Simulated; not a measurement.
Take Li in the bcc (W type) structure (space group Im-3m, No. 229; a = 3.4348 Å; relaxed with 0.1 eV smearing) as the base. Axes: x, y, z lie along the cube axes.

Structures relaxed with plane-wave PAW DFT at the PBE level (unnamed code 420 eV), spin-orbit coupling left out, earlier PAW set.

Base:

Simulated powder pattern, Cu Kα1, λ = 1.54056 Å (kinematic, ideal powder, no thermal factors, no anomalous dispersion; the 10 strongest lines at most, above 2 %, up to 2θ = 90°):

```tsv
2θ (°)	I/Imax (%)	hkl
36.98	100	(110)
53.30	17	(200)
66.64	34	(211)
78.74	10	(220)
```

After one change:

Simulated powder pattern, Cu Kα1, λ = 1.54056 Å (kinematic, ideal powder, no thermal factors, no anomalous dispersion; the 10 strongest lines at most, above 2 %, up to 2θ = 90°):

```tsv
2θ (°)	I/Imax (%)
36.98	100
37.16	99
53.43	34
66.53	17
66.87	34
66.99	17
78.74	10
79.17	9.9
```

### Question
Name the change that was made.
A. strain tensor (xx, yy, zz, yz, xz, xy) = (−0.06, +2.07, −1.02, −0.02, +1.14, −0.85) %
B. biaxial strain +0.76 %, plane normal [001], relaxed out of plane
C. biaxial strain −2.19 %, plane normal [001], relaxed out of plane
D. biaxial strain −0.46 %, plane normal [111], relaxed out of plane

### Answer
D, biaxial strain −0.46 %, plane normal [111], relaxed out of plane. Its volume per atom is 20.12 Å³ against 20.26 Å³, and its space group is R-3m (No. 166).

Whether these cells are dynamically stable was not tested.
